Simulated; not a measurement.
Consider ZrN in the rock salt structure (space group Fm-3m, No. 225; a = 4.553 Å; relaxed with 0.1 eV smearing). Axes: x, y, z lie along the cube axes.

Modification: compressive biaxial strain of 1.13 % in the plane normal to [110], as in epitaxy on a mismatched substrate; the out-of-plane cell vector and the atoms relax.

Levels (PAW): PBEsol (420 eV, without spin-orbit coupling); r2SCAN (500 eV, spin-orbit coupling left out).

The geometry is relaxed with PBEsol.

```
Quantity          Result
---------------  -------
PBEsol pressure  4.1 GPa
```

Problem. How does going to r2SCAN change the pressure?

Solution. The pressure goes up by 6.4 GPa to 10.5 GPa.

Single points use the geometry relaxed with PBEsol. Their cutoffs differ, which shifts pressures a little. No phonon test of stability was made. The final runs are not spin-polarised. An odd electron count without spin: ZrN.
